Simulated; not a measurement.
## A computed series for Si: response to strain

Consider Si in the diamond structure (space group Fd-3m, No. 227; a = 5.444 Å). Axes: x, y, z lie along the cube axes.

Strains are applied to the cell and any free atomic positions relax.

Level of theory: Kohn–Sham DFT with the r2SCAN functional, run with PAW and 500 eV plane waves, without spin-orbit coupling.

Candidates:
(a) uniaxial strain ε_zz = +0.50 %
(b) uniaxial strain ε_zz = +1.50 %
(c) uniaxial strain ε_zz = +2.00 %

Notes on the quantities. energy relative to the base: free energy F.

Task: Order them by energy relative to the base, lowest first.

Result: (a) uniaxial strain ε_zz = +0.50 % (+0.3 meV/atom), (b) uniaxial strain ε_zz = +1.50 % (+2.4 meV/atom), (c) uniaxial strain ε_zz = +2.00 % (+4.2 meV/atom)

No phonon test of stability was made.
